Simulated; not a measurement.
**Pressure series in PbI2**

Base system: PbI2 in the CdI2 type structure (space group P-3m1, No. 164).

```yaml
crystal:
  lattice:
    - [4.55992, 0.00000, 0.00000]
    - [-2.27996, 3.94900, 0.00000]
    - [0.00000, 0.00000, 7.05391]
  atoms:
    - { symbol: Pb, position: [0.00000, 0.00000, 0.00000] }
    - { symbol: I, position: [0.33333, 0.66667, 0.26672] }
    - { symbol: I, position: [0.66667, 0.33333, 0.73328] }
```

Cell and atoms are relaxed at each pressure.

All numbers come from r2SCAN+rVV10 (plane waves to 500 eV, PAW, no spin-orbit coupling).

Candidates:
(a) pressure 45 GPa
(b) pressure 9 GPa
(c) pressure 30 GPa
(d) pressure 60 GPa
(e) pressure 18 GPa

Before the change:

* **c/a ratio**: 1.547

Task: Order them by c/a ratio, highest first.

Result: (d) pressure 60 GPa (2.238), (a) pressure 45 GPa (2.137), (c) pressure 30 GPa (1.893), (e) pressure 18 GPa (1.745), (b) pressure 9 GPa (1.634)

The mesh was chosen for an insulator and is coarse for the gapless case. From pressure 30 GPa on, the axis ratios lie over 15 % from the base's, so the cell there is far from its starting form. Load acts through the strain it causes; cell and atoms are relaxed under it. Stability against distortions was not tested. No other phases were tried under pressure. The final runs are not spin-polarised.

The program is an electronic-structure code.
